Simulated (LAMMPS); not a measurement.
Consider a symmetric tilt boundary about [001] in Al (fcc), boundary plane (15 1 0) of one grain on (15 -1 0) of the other (0 K).

Computed with classical force field (static), pair style eam, file Al_jnp.eam; code LAMMPS.

Starting crystal:

```cif
data_Al4
_chemical_formula_sum 'Al4'
_space_group_name_H-M_alt 'Fm-3m'
_space_group_IT_number 225
_space_group_name_Hall '-F 4 2 3'
_cell_length_a 3.98756
_cell_length_b 3.98756
_cell_length_c 3.98756
_cell_angle_alpha 90.000
_cell_angle_beta 90.000
_cell_angle_gamma 90.000
loop_
_atom_site_label
_atom_site_type_symbol
_atom_site_symmetry_multiplicity
_atom_site_Wyckoff_symbol
_atom_site_fract_x
_atom_site_fract_y
_atom_site_fract_z
_atom_site_occupancy
Al1 Al 4 a 0.00000 0.00000 0.00000 1
```

Question: Estimate the boundary energy (lowest found), the excess volume, the disorientation (full cubic symmetry) for this model.

Answer: boundary energy (lowest found): 0.365 J/m²; excess volume: 0.08 Å; disorientation (full cubic symmetry): 7.628 °.

Caution: the lowest energy was reached by 2 of 60 starts, so a lower structure may have been missed.
